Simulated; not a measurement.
# A computed series for SiO2: response to strain

Start from SiO2 (space group P3_221, No. 154; a = 4.949 Å, c = 5.441 Å).

Strains are applied to the cell and any free atomic positions relax.

Computed with PBEsol/PAW, no spin-orbit coupling.

Notes on the quantities. energy relative to the base: free energy F; pressure: mean of the normal stresses, compression positive.

```csv
change,band gap,largest internal atomic displacement,volume per atom,energy relative to the base,pressure
base,5.72 eV,–,12.82 Å³,0 meV/atom,0.01 GPa
isotropic strain +0.75 %,5.67 eV,0.053 Å,13.12 Å³,+0.6 meV/atom,-0.66 GPa
isotropic strain +2.25 %,5.55 eV,0.201 Å,13.71 Å³,+5.1 meV/atom,-1.69 GPa
isotropic strain +3.00 %,5.47 eV,0.364 Å,14.01 Å³,+8.7 meV/atom,-2.14 GPa
```

Whether these cells are dynamically stable was not tested. Under isotropic strain +3.00 % atoms moved by over 0.3 Å : the corner-sharing SiO4 tetrahedra of this quartz framework turned, while the Si–O bonds stayed at about 1.62 Å. The crystal expands by opening the framework, not by stretching its bonds.
